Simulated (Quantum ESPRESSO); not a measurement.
Worked example: self-consistent single point of ZnCu2GeS4 (I-4, 8 atoms in the cell) in Quantum ESPRESSO.

Computed with LDA (PZ), PSlibrary PAW (LDA) pseudopotentials (plane waves; Quantum ESPRESSO).

```xyz
8
Lattice="-2.7012 2.7012 5.4108 2.7012 -2.7012 5.4108 2.7012 2.7012 -5.4108" Properties=species:S:1:pos:R:3 pbc="T T T"
Cu     0.0000     0.0000     0.0000
Cu     0.0000     2.7012     2.7054
Zn     2.7012     0.0000     2.7054
Ge     0.0000     0.0000     5.4108
S      1.3830     1.3884     4.0256
S      1.3182     1.3128    -1.3852
S      1.3884    -1.3830     6.7959
S      1.3128     4.0841     1.3852
```

Reference input (self-consistent single point, DFT, PBE, plane waves, PSlibrary PAW (PBE) pseudopotentials): ecutwfc = 50 Ry; ecutrho = 300 Ry; occupations = smearing; smearing = fermi-dirac; degauss = 0.0073499 Ry; K_POINTS = automatic 4 4 4 0 0 0; conv_thr = 1e-10 Ry; mixing_beta = 0.7. This run's input differs from it in these lines:

```diff
@@ -13,4 +13,4 @@
     ntyp = 4,
-    ecutwfc = 50,
-    ecutrho = 300,
+    ecutwfc = 55,
+    ecutrho = 330,
     occupations = 'smearing',
@@ -24,6 +24,6 @@
 ATOMIC_SPECIES
-Cu    63.5460  Cu.pbe-dn-kjpaw_psl.1.0.0.UPF
-Zn    65.3800  Zn.pbe-dn-kjpaw_psl.1.0.0.UPF
-Ge    72.6300  Ge.pbe-n-kjpaw_psl.1.0.0.UPF
-S     32.0600  S.pbe-n-kjpaw_psl.1.0.0.UPF
+Cu    63.5460  Cu.pz-dn-kjpaw_psl.1.0.0.UPF
+Zn    65.3800  Zn.pz-dn-kjpaw_psl.1.0.0.UPF
+Ge    72.6300  Ge.pz-n-kjpaw_psl.1.0.0.UPF
+S     32.0600  S.pz-n-kjpaw_psl.1.0.0.UPF
 CELL_PARAMETERS alat
```

Its files differ too (potentials: PSlibrary PAW (LDA)).

The program printed (abridged):

```
     Self-consistent Calculation

     iteration #  1     ecut=    55.00 Ry     beta= 0.70

---- Real-time Memory Report at c_bands before calling an iterative solver
           411 MiB given to the printing process from OS
           161 MiB allocation reported by mallinfo(arena+hblkhd)
------------------

     Threshold (ethr) on eigenvalues was too large:
     Diagonalizing with lowered threshold

---- Real-time Memory Report at c_bands before calling an iterative solver
           490 MiB given to the printing process from OS
           186 MiB allocation reported by mallinfo(arena+hblkhd)
------------------

   [... lines left out ...]

---- Real-time Memory Report at c_bands before calling an iterative solver
           511 MiB given to the printing process from OS
           208 MiB allocation reported by mallinfo(arena+hblkhd)
------------------

     total energy              =   -1068.02148202 Ry
     estimated scf accuracy    <          3.2E-10 Ry

     iteration # 13     ecut=    55.00 Ry     beta= 0.70

---- Real-time Memory Report at c_bands before calling an iterative solver
           511 MiB given to the printing process from OS
           208 MiB allocation reported by mallinfo(arena+hblkhd)
------------------
     End of self-consistent calculation

     the Fermi energy is     6.1591 ev

!    total energy              =   -1068.02148202 Ry
     estimated scf accuracy    <          3.4E-11 Ry
     smearing contrib. (-TS)   =      -0.00204014 Ry
     internal energy E=F+TS    =   -1068.01944188 Ry

      -> PAW hartree energy AE =     368.19676157 Ry
      -> PAW hartree energy PS =    -365.74345858 Ry
      -> PAW xc energy AE      =    -741.32943619 Ry
      -> PAW xc energy PS      =     155.91309837 Ry
      -> total E_H with PAW    =     172.97767103 Ry
      -> total E_XC with PAW   =    -746.27294372 Ry

     convergence has been achieved in  13 iterations

     Forces acting on atoms (cartesian axes, Ry/au):

     atom    1 type  1   force =     0.00000000    0.00000000    0.00000000
   [... lines left out ...]

     Total force =     0.049870     Total SCF correction =     0.000007

          total   stress  (Ry/bohr**3)                   (kbar)     P=      -81.31
  -0.00054435  -0.00000000  -0.00000000          -80.08       -0.00       -0.00
   0.00000000  -0.00054435  -0.00000000            0.00      -80.08       -0.00
  -0.00000000  -0.00000000  -0.00056954           -0.00       -0.00      -83.78

   JOB DONE.
```

The run converged in 13 iterations. Against the reference run the pressure goes from -2.36 to -8.13 GPa and the largest force goes from 0.754 to 0.641 eV/Å.

The starting cell was generated: these elements placed on a structure prototype, without a prior relaxation; it need not be a known phase or ordering of this composition. Its lattice was rescaled by a random factor within 2.5 % of one. Spin polarisation is off. With a pressure of about -8 GPa the cell is away from its equilibrium volume at this level. The run gives no clean gap (levels at the Fermi energy touch, overlap or are partly filled at this smearing), which alone does not show that the compound is a metal.

Cost on one core of a shared machine: roughly 2 min.
